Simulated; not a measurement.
Cubic perovskite CsHgCl3

Method: RPBE (plane waves, PAW).

Run with plane-wave cutoff 520 eV, scalar-relativistic PAW data made under PBE.

Cell (relaxed at this level):

```cif
data_Cl3CsHg
_chemical_formula_sum 'Cs1 Hg1 Cl3'
_space_group_name_H-M_alt 'P 1'
_space_group_IT_number 1
_cell_length_a 5.52827
_cell_length_b 5.52827
_cell_length_c 5.52827
_cell_angle_alpha 90.000
_cell_angle_beta 90.000
_cell_angle_gamma 90.000
loop_
_space_group_symop_operation_xyz
  'x, y, z'
loop_
_atom_site_label
_atom_site_type_symbol
_atom_site_fract_x
_atom_site_fract_y
_atom_site_fract_z
_atom_site_occupancy
Cs1 Cs 0.00000 0.00000 0.00000 1
Hg1 Hg 0.50000 0.50000 0.50000 1
Cl1 Cl 0.50000 0.00000 0.50000 1
Cl2 Cl 0.00000 0.50000 0.50000 1
Cl3 Cl 0.50000 0.50000 0.00000 1
```

```json
{
  "equilibrium_volume_per_atom": "33.79 Å³/atom",
  "equilibrium_lattice_constant_a": "5.528 Å"
}
```

Measured, for comparison: equilibrium volume per atom 31.67 Å³/atom (temperature not stated, not corrected to a static lattice; as tabulated in Moreira and Dias (2007), arXiv:cond-mat/0703451). Computed (rounded) less measured: equilibrium volume per atom +6.7 %.

Note: the relaxation could not lower the start's symmetry, so the cell can be a saddle point above a distorted one.

Spin–orbit coupling is not included; it can shift volumes and moduli of such heavy elements.

Computed values are for the static lattice.

Computing time: very roughly 4 core-minutes.
